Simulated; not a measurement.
Base system: BeS in the zinc blende structure (space group F-43m, No. 216; a = 4.8761 Å). Axes: x, y, z lie along the cube axes.

All numbers come from PBE (PAW; 420 eV plane waves; without spin-orbit coupling).

It is then changed as follows: uniaxial strain ε_zz = +3.00 %, all other strain components held at zero, atoms relaxed at fixed cell.

Question: Predict the stress tensor and what it implies for the stiffness.

Answer: Stress of the strained cell less that of the base (GPa, compression positive):
```
  -1.63    0.00    0.00
   0.00   -1.63    0.00
   0.00    0.00   -4.57
```

Then −Δσ_ii/ε with ε = 0.0300 gives secant stiffness values (nonlinear terms included at this strain): C33 ≈ 152 GPa, C13 ≈ 54 GPa and C23 ≈ 54 GPa.

As a check, the harmonic strain energy −½ V₀ Δσ:ε is 6.2 meV/atom; the computed energy rise is 6.3 meV/atom.

Stability against distortions was not tested.
